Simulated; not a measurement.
The parent structure is KTaO₃ in the cubic perovskite structure (space group Pm-3m, No. 221; a = 3.984 Å). Axes: x, y, z lie along the cube axes.

Structures relaxed with PBEsol (PAW, scalar-relativistic without spin-orbit coupling), earlier PAW set.

Base:

Simulated powder pattern, Cu Kα1, λ = 1.54056 Å (kinematic, ideal powder, no thermal factors, no anomalous dispersion; the 10 strongest lines at most, above 2 %, up to 2θ = 90°):

```csv
2θ (°),I/Imax (%),hkl
22.29,69,(100)
31.74,100,(110)
39.13,8.0,(111)
45.49,32,(200)
51.23,32,(210)
56.53,40,(211)
66.30,19,(220)
70.90,16,(221)
75.38,18,(310)
88.39,7.4,(320)
```

The change: strain tensor (xx, yy, zz, yz, xz, xy) = (−0.50, +0.93, +0.99, −0.53, −0.07, +0.28) %; the atoms relax in the strained cell.

After the change:

Simulated powder pattern, Cu Kα1, λ = 1.54056 Å (kinematic, ideal powder, no thermal factors, no anomalous dispersion; the 10 strongest lines at most, above 2 %, up to 2θ = 90°):

| 2θ (°) | d (Å) | I/Imax (%) | hkl |
|---|---|---|---|
| 22.08 | 4.022 | 100 | (001) |
| 22.41 | 3.964 | 48 | (100) |
| 31.26 | 2.859 | 37 | (0 1 -1) |
| 31.59 | 2.830 | 72 | (110) |
| 31.64 | 2.826 | 36 | (1 0 -1) |
| 31.68 | 2.822 | 36 | (101) |
| 31.76 | 2.815 | 35 | (1 -1 0) |
| 45.03 | 2.012 | 23 | (002) |
| 45.05 | 2.011 | 23 | (020) |
| 45.74 | 1.982 | 22 | (200) |

The indices refer to the base's conventional cell; one index is shown for lines that coincide. The space group is now P-1 (No. 2).

No phonon test of stability was made.
